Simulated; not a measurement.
This concerns the formation energy of ZrSiO (P4/nmm) from the elements. Reaction: Zr (hcp) + Si (diamond) + 1/2 O2 (gas) → ZrSiO (P4/nmm). Negative: the products are lower in energy. The value is per atom of the solid.

ZrSiO (P4/nmm), 6 atoms in the cell; this is a cell from a database of computed structures that this text hasn't matched to a measured one; metallic (partly filled levels) with PBE, k-point mesh 10×10×6 on the run's own vectors.
```yaml
crystal:
  lattice:
    - [3.31290, 0.00000, 0.00000]
    - [0.00000, 3.31290, 0.00000]
    - [0.00000, 0.00000, 7.32190]
  atoms:
    - { symbol: Zr, position: [0.00000, 0.50000, 0.69059] }
    - { symbol: Zr, position: [0.50000, 0.00000, 0.30941] }
    - { symbol: Si, position: [0.50000, 0.50000, 0.00000] }
    - { symbol: Si, position: [0.00000, 0.00000, 0.00000] }
    - { symbol: O, position: [0.00000, 0.50000, 0.38951] }
    - { symbol: O, position: [0.50000, 0.00000, 0.61049] }
```

Zr (hcp, P6₃/mmc), 2 atoms in the cell, k-point mesh 24×24×12 on the run's own vectors. Conventional cell: a = b = 3.231 Å, c = 5.178 Å, α = β = 90.00°, γ = 120.00°.

Si (diamond, Fd-3m), 2 atoms in the cell, k-point mesh 10×10×10 on the run's own vectors. Conventional cell: a = b = c = 5.4700 Å, α = β = γ = 90.00°.

An isolated O2 molecule (triplet) in a box of 11 × 11 × 13 Å.

All numbers come from an electronic-structure code, plane waves with PAW, the program's default PAW set, cutoff 420 eV, 500 eV for r2SCAN. The structures are at rest with PBE; other levels are single points on them. HSE06 runs on coarser k-point meshes, mended by the PBE difference between the two meshes. Some cells are metallic or hold partly filled levels, where a hybrid on a coarse mesh is less sure. Neutral cells; Fermi-Dirac smearing of at most 0.10 eV in the solids, energies taken to zero width. The lattices are those relaxed with PBE, so at other levels the solids can be strained, which adds to the spread. A dispersion term (D3(BJ), or D4 for r2SCAN) was computed beside these levels and is taken off wherever the name lacks it. Nuclei at rest; no vibrational terms. No structure search was made; lower ones may exist. ZrSiO (P4/nmm) is metallic or partly filled with PBE. The HSE06 run shows no partly filled levels, but its coarser k-point mesh can miss band crossings, so this is no sign of a true gap.

Problem. What is the computed value (r2SCAN)?

Solution. -1.95 eV/atom, for Zr (hcp) + Si (diamond) + 1/2 O2 (gas) → ZrSiO (P4/nmm).

Problem. List the value at the remaining levels and say how far they part.

Solution. 
| Functional | value (eV/atom) | less r2SCAN |
|---|---|---|
| HSE06 | -1.85 | 0.10 |

The levels shown span 0.10 eV/atom, from r2SCAN (-1.95) to HSE06 (-1.85).
